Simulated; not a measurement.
Band structure of a sheet of TaS₂ (3 atoms in the cell).

```
TaS2
1.0
    3.59287     0.00000     0.00000
   -1.79644     3.11152     0.00000
    0.00000     0.00000    16.92031
Ta S
1 2
Direct
  0.00000   0.00000   0.50000
  0.33333   0.66667   0.58630
  0.66667   0.33333   0.41370
```

Level of theory: PBE (plane waves, PAW).

Settings: kpoints.mp_grid.grid = 6 6 1; hamiltonian.xc = pbe; hamiltonian.pseudopotentials = {kind: paw} (the program's default PAW files); scf.occupations.method = fermi_dirac; scf.occupations.width = 0.0037 Ry; kpoints.band_path.path = [[0.0, 0.0, 0.0], [0.5, 0.0, 0.0], [0.33333333, 0.33333333, 0.0], [0.0, 0.0, 0.0]]; kpoints.band_path.npoints = 8.

The starting cell was generated: these elements placed on a structure prototype, without a prior relaxation; it need not be a known phase or ordering of this composition. The sheet has the octahedral (1T) form, undistorted. Its prototype lattice was rescaled in the plane by a random factor within 2.5 % of one, and the resulting cell is clearly stretched: it is under in-plane tension at this level, so the levels are those of a strained sheet. Spin-orbit coupling is off. Spin polarisation is off; with an odd number of electrons in the cell that forces a metal, and a magnetic state may lie lower.

Levels in eV from the Fermi level, bands 10 to 16:
| point | 10 | 11 | 12 | 13 | 14 | 15 | 16 |
|---|---|---|---|---|---|---|---|
| Γ | -2.33 | -1.34 | -1.34 | -0.20 | -0.20 | 0.63 | 3.64 |
| M | -3.93 | -2.77 | -2.47 | -0.77 | 1.51 | 1.76 | 4.02 |
| K | -3.45 | -3.45 | -3.29 | 0.59 | 1.37 | 1.37 | 3.73 |

Bands cross the Fermi level along this path, so the cell is metallic at this level.

Keys are those of the program.
